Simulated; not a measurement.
Candidates (primitive cells; geometry: cell and atoms relaxed with PBEsol):
A. GaAs (F-43m), a = b = c = 4.0013 Å, α = β = γ = 60.00°
B. YN (Fm-3m), a = 3.4339 Å, b = 3.4339 Å, c = 3.4339 Å, α = 60.00°, β = 60.00°, γ = 60.00°
C. InP (F-43m), a = b = c = 4.157 Å, α = β = γ = 60.00°
D. Rb2S (Fm-3m), a = b = c = 5.426 Å, α = β = γ = 60.00°
E. LiCl (Fm-3m), a = 3.5809 Å, b = 3.5809 Å, c = 3.5809 Å, α = 60.00°, β = 60.00°, γ = 60.00°

Problem. Order them by electron conductivity mass (highest first) at the level r2SCAN, rigid bands.

Solution. E (0.48 mₑ), D (0.37 mₑ), B (0.22 mₑ), C (0.089 mₑ), A (0.060 mₑ)

Masses are for dilute carriers at 300 K, harmonic means over directions unless an axis is named. Spin-orbit coupling is left out.

Formula and space group known from diffraction (Crystallography Open Database), not checked to be the room-temperature form: Rb2S (Fm-3m).
